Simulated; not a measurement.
Consider the following.

```xyz
2
Lattice="-0.0097 2.0993 2.0993 2.0993 -0.0097 2.0993 2.0993 2.0993 -0.0097" Properties=species:S:1:pos:R:3 pbc="T T T"
Mg     0.0000     0.0000     0.0000
O      2.0944     2.0944     2.0944
```

Calculation: PBEsol, rigid bands (plane waves, PAW, scalar-relativistic). Condition of this run: uniaxial stress along [111] of 2 GPa (compression positive) (the target of the relaxation). Geometry: cell and atoms relaxed with PBEsol, then loaded as said.

Problem. What conductivity effective mass do dilute electrons have at 300 K?

Solution. 0.35 mₑ.

Problem. Predict the dilute holes' conductivity mass at 300 K from the conductivity along a cubic axis (n e² τ/σ_xx). Do holes conduct equally well in all directions?

Solution. 2.00 mₑ. No: under this stress holes conduct better, and so are lighter, along [111] than across it; the value from σ_xx lies between the two.

Problem. And the band gap?

Solution. 4.63 eV at this level; semilocal functionals usually fall short of the measured gap.

Rigid bands, one relaxation time for all states, no polarons. Spin-orbit coupling is left out.
